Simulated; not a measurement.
Adsorption energy and surface dipole of F on the 1x1 (0001) surface of Nb2AlC (cut with top plane Al), one in a 1x1 cell, started at the site 'hollow Al-Al-Al over C at depth 3.5 Å', worked from the runs' numbers; total energies count from the potentials' own zero.

Method: PBE (plane waves to 420 eV, PAW).

Slab: 10 atoms, 13.9 Å thick at the start under the adsorbate; k 10x10x1, smearing 0.1 eV, dipole-corrected; 4 atoms held, the rest relaxed; symmetry of the start imposed; no spin, no spin-orbit, no U, no dispersion correction. At the end it is bonded to Al. In PBE this state lies 0.09 eV over the lowest of the starts that converged ('bridge Al-Al (span 3.1 Å)').

```
quantity                                                            value
----------------------------------------------------------  -------------
slab with the adsorbate                                     -21136.262 eV
clean slab, same cell and mesh                              -20326.328 eV
reference, ½ F2(g)                                            -805.593 eV
area of the cell                                                  8.42 Å²
change of the step from the bottom to the top vacuum level       0.630 eV
```

**Question.** What is the adsorption energy against this reference?

**Answer.** E(slab + adsorbate) − E(slab) − E(reference) = -4.34 eV, so in this state the adsorbate is more stable than in the reference, at a coverage of 11.88 a nm².

**Question.** What dipole does adsorption add to the slab along the outward normal (Helmholtz relation, ε₀ = 0.005526 e/(V·Å))?

**Answer.** p = −ε₀·A·ΔV = -0.029 e·Å = -0.14 D; its negative end points to the vacuum, which raises the vacuum level.
